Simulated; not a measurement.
Structures of equal composition on the (111)B surface of zinc-blende CdTe (Te plane on top): 2x2 Cd adatom at H3; 2x2 Cd adatom at T1; 2x2 Cd adatom at T4. The slabs share one bottom face, and each structure is named by its start. These are constructed structures in small cells; real faces may alloy, dewet or reconstruct in larger ones, and not all known structures of the face are among them. Slabs of about 16 Å with all that they carry, Fermi-Dirac smearing of 0.025 eV. Bottom of the slabs: H caps. Relaxed from the named starts with such symmetry as they have, on meshes of like density; energies extrapolated to zero smearing; no spin-orbit coupling, no U. Spin-polarised runs, if any, are marked in brackets, and their order is one that fits the cell; the others ran without spin. Where a second, spin-polarised start was run, the lower counts.

Host crystal: zinc-blende CdTe, with a band gap (PBE, scalar-relativistic without spin-orbit coupling).

Computed with PBE (plane waves to 420 eV, PAW).

Order them by energy per 1x1 cell (lowest first) at the level PBE.

2x2 Cd adatom at H3 (0.000 eV, gap 0.32 eV on the mesh), 2x2 Cd adatom at T4 (0.013 eV, gap 0.66 eV on the mesh), 2x2 Cd adatom at T1 (0.302 eV [spin, 0.4 μB a cell], no gap over 0.04 eV on the mesh)
